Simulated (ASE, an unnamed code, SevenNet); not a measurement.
**L1₀ (CuAu-type) CuAu, enthalpy of formation**

Reference value: -0.093 eV/atom (measured, 320 K, no zero-point or thermal correction; as tabulated in Nepal et al. (2019), arXiv:1905.09348).

```csv
level (code),value (eV/atom)
EMT (ASE),-0.008
SevenNet-0 (SevenNet),-0.045
LDA (unnamed code),-0.053
PBE (unnamed code),-0.052
PBEsol (unnamed code),-0.055
PBE-D3(BJ) (unnamed code),-0.042
rVV10 (unnamed code),[?]
r²SCAN (unnamed code),-0.054
HSE06 (unnamed code),-0.094
```

Task: Complete the blanks.

Result: 
- rVV10 (unnamed code), value (eV/atom): -0.031

Differences against the reference: EMT +0.085 eV/atom, SevenNet-0 +0.048 eV/atom, LDA +0.040 eV/atom, PBE +0.041 eV/atom, PBEsol +0.038 eV/atom, PBE-D3(BJ) +0.051 eV/atom, rVV10 +0.062 eV/atom, r²SCAN +0.039 eV/atom, HSE06 -0.001 eV/atom.

The reference has no zero-point or thermal correction, while the calculations are for a static lattice, so the differences are not the levels' errors alone.  Density-functional levels without +SOC have no spin–orbit coupling, which shifts binding energies of heavy elements. HSE06: hybrids on metals are sensitive to the k mesh and can open a false gap. Each level is taken at its own relaxed cell. The unnamed code's density-functional and Hartree–Fock values are scalar-relativistic unless marked +SOC, with PAW data made under PBE.

Empirical potentials (EMT) are fitted to chosen data, which need not cover the solid at hand: agreement can be built in, and what lay outside the fit can be far off. Machine-learned potentials (SevenNet-0) are trained on DFT data, which may include these solids.

Differences are worked out from the printed values.
